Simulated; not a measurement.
Starting structure for a slab of composition H2O (24 atoms a cell, 5.6 Å from the lowest to the highest atom), a constructed model, named by its composition alone, at the in-plane lattice given. All its molecules' dipoles point towards the upper face, so the slab is strongly polar.

```
CELL_PARAMETERS angstrom
      4.49800     0.00000     0.00000
      0.00000     7.79076     0.00000
      0.00000     0.00000    37.50000
ATOMIC_POSITIONS crystal
  O  0.00000 0.33333 0.23795
  H  0.00000 0.33333 0.26422
  H  0.17869 0.27377 0.22915
  O  0.50000 0.16667 0.33579
  H  0.50000 0.16667 0.36206
  H  0.32131 0.22623 0.32699
  O  0.50000 0.16667 0.21333
  H  0.67869 0.22623 0.22213
  H  0.50000 0.04754 0.22213
  O  0.00000 0.33333 0.31117
  H  0.00000 0.45246 0.31997
  H  0.82131 0.27377 0.31997
  O  0.50000 0.83333 0.23795
  H  0.50000 0.83333 0.26422
  H  0.67869 0.77377 0.22915
  O  0.00000 0.66667 0.33579
  H  0.00000 0.66667 0.36206
  H  0.82131 0.72623 0.32699
  O  0.00000 0.66667 0.21333
  H  0.17869 0.72623 0.22213
  H  0.00000 0.54754 0.22213
  O  0.50000 0.83333 0.31117
  H  0.32131 0.77377 0.31997
  H  0.50000 0.95246 0.31997
```

The numbers are results of PBE with D3(BJ) dispersion (plane waves to 420 eV, PAW), not measurements.

Set-up: 24 atoms; mesh 5x3x1; 0.025 eV smearing; dipole correction on; the lower 12 atoms held, the upper 12 relaxed; held to the start's symmetry, so lower structures may exist; no spin, no spin-orbit, no U.

Relax this start: what structure results, and what is the energy change?

the energy falls by 0.31 eV. Largest moves (Å, atoms counted from 1):

```tsv
atom	Δx	Δy	Δz
H6	-0.38	0.22	0.06
H18	-0.38	0.22	0.06
H5	-0.38	0.22	0.02
H17	-0.38	0.22	0.02
O4	-0.34	0.20	0.04
O16	-0.34	0.20	0.04
H24	-0.31	0.17	0.09
H11	-0.31	0.17	0.09
H23	-0.31	0.18	0.09
H12	-0.31	0.18	0.09
O22	-0.23	0.13	0.25
O10	-0.23	0.13	0.25
```

Path of the relaxation:

```csv
step,E − E_final (eV),largest force component on the relaxed atoms (eV/Å)
1,0.312,0.965
2,0.099,0.621
3,0.014,0.401
4,0.005,0.145
5,0.002,0.061
6,0.001,0.030
7,0.000,0.033
8,0.000,0.014
```
